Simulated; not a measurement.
Si under a change: pressure 10 GPa

The parent structure is Si (space group Ia-3, No. 206; a = 6.659 Å).

It is then changed as follows: a hydrostatic pressure of 10 GPa.

Method: Kohn–Sham DFT with the PBE functional, run with PAW and 420 eV plane waves, scalar-relativistic without spin-orbit coupling. k-mesh 10×10×10 (Γ-centred); smearing 0.05 eV (Fermi–Dirac).

The volume per atom shrinks by 1.697 Å³ (18.45 Å³ → 16.76 Å³) and the density goes up by 0.256 g/cm³, from 2.53 g/cm³ to 2.78 g/cm³. The lattice parameter a decreases by 0.211 Å to 6.448 Å and the shortest interatomic distance falls by 0.029 Å (2.341 Å → 2.312 Å). The enthalpy H = E + PV relative to the base's energy comes out as +1.09 eV/atom and the band gap stays zero.

Final structure:

```
Si
1.0
   -3.22399     3.22399     3.22399
    3.22399    -3.22399     3.22399
    3.22399     3.22399    -3.22399
Si
8
Direct
  0.20809   0.20809   0.20809
  0.50000   0.00000   0.29191
  0.29191   0.50000   0.00000
  0.00000   0.29191   0.50000
  0.79191   0.79191   0.79191
  0.50000   0.00000   0.70809
  0.70809   0.50000   0.00000
  0.00000   0.70809   0.50000
```

Load acts through the strain it causes; cell and atoms are relaxed under it. Whether these cells are dynamically stable was not tested. Competing high-pressure phases were not computed. This is not the structure that Si has at room temperature and ambient pressure. The zero or small gap of Si can change with the level of theory.
